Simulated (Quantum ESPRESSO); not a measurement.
## Several settings converged on Cu (Fm-3m, 1 atom in the cell)

```xyz
1
Lattice="0.0000 1.8104 1.8104 1.8104 0.0000 1.8104 1.8104 1.8104 0.0000" Properties=species:S:1:pos:R:3 pbc="T T T"
Cu     0.0000     0.0000     0.0000
```

Base method: PBE, GBRV 1.5 ultrasoft (PBE) pseudopotentials (plane waves; Quantum ESPRESSO 7.5).

Base settings: ecutwfc = 50 Ry; ecutrho = 400 Ry; occupations = smearing; smearing = gauss; degauss = 0.0073499 Ry; potentials = {Cu: cu_pbe_v1.2.uspp.F.UPF}; K_POINTS = automatic 10 10 10 0 0 0; conv_thr = 1e-10 Ry.

The count of work is k-points × plane waves × bands × iterations; it is no time. Core times come from one kind of shared machine, to one figure; runs under 30 s give none.

**The cutoff for other potential files**

Level: DFT, PBE, plane waves, PseudoDojo stringent norm-conserving (PBE) pseudopotentials.

In this ladder: ecutrho = default; pseudopotentials = {Cu: Cu.upf}.

The second cell is the first with its lattice scaled by 0.98.

The mesh stays at the base's, so the ladder's end is converged at best in this setting alone.

Only quantities that move along the ladder and can be compared are tabulated.

| ecutwfc | free energy less the last step's (meV/atom) | energy of the compressed cell less the first (meV/atom) | pressure (GPa) | count of work / last |
|---|---|---|---|---|
| 47 Ry | 51789.28 | -304.84 | -2260.01 | 0.13 |
| 58 Ry | 14411.32 | 83.45 | -967.69 | 0.19 |
| 74 Ry | 1245.75 | 21.52 | -150.55 | 0.26 |
| 89 Ry | 44.26 | 24.41 | -8.72 | 0.28 |
| 105 Ry | 1.92 | 25.08 | 0.90 | 0.39 |
| 126 Ry | 1.01 | 25.09 | 0.90 | 0.47 |
| 158 Ry | 0.55 | 25.08 | 0.90 | 0.66 |
| 210 Ry | 0.00 | 25.08 | 0.91 | 1.0 |

Coarsest ecutwfc that holds the free energy within 5 meV/atom of the last step, with all finer ones: 105 Ry, at 0.39 of the last step's count of work; the step before is off by 44 meV/atom.

Coarsest ecutwfc that holds the energy of the compressed cell less the first within 2 meV/atom of the last step, with all finer ones: 89 Ry, at 0.28 of the last step's count of work; the step before is off by 3.6 meV/atom.

Coarsest ecutwfc that holds the pressure within 0.1 GPa of the last step, with all finer ones: 105 Ry, at 0.39 of the last step's count of work; the step before is off by 9.6 GPa.

The energy difference between the two cells stays within 1 meV/atom of the last step's from 89 Ry on, the total only from 158 Ry on: much of the error is common to both cells and cancels.

At the lowest cutoff the pressure lies 2260 GPa under the last step's, the usual sign of Pulay stress in an incomplete plane-wave basis.

**The relaxed cell against the cutoff**

In this ladder: calculation = vc-relax; tprnfor = default; tstress = default. Moved along: ecutrho.

The mesh stays at the base's, so the ladder's end is converged at best in this setting alone.

Only quantities that move along the ladder and can be compared are tabulated.

| ecutwfc | relaxed volume (Å³/atom) | relaxation steps | core time / last (rough) |
|---|---|---|---|
| 25 Ry | 8.589 | 4 | – |
| 30 Ry | 10.137 | 3 | – |
| 35 Ry | 11.390 | 3 | – |
| 42 Ry | 11.971 | 3 | – |
| 50 Ry | 11.881 | 2 | 0.5 |
| 60 Ry | 11.991 | 3 | 1 |
| 75 Ry | 11.933 | 2 | 0.9 |
| 100 Ry | 11.992 | 2 | 1 |

Coarsest ecutwfc that holds the relaxed volume within 0.024 Å³/atom: not settled: the last two steps still differ by 0.059 Å³/atom, over half the tolerance, so the ladder does not show it.

At the lowest cutoff the cell relaxes to a volume 28 % smaller than at the highest.

On the base run: the starting cell has typed, rounded lattice constants, without a prior relaxation at this level. Its lattice was rescaled by up to half a per cent. Spin polarisation is off.
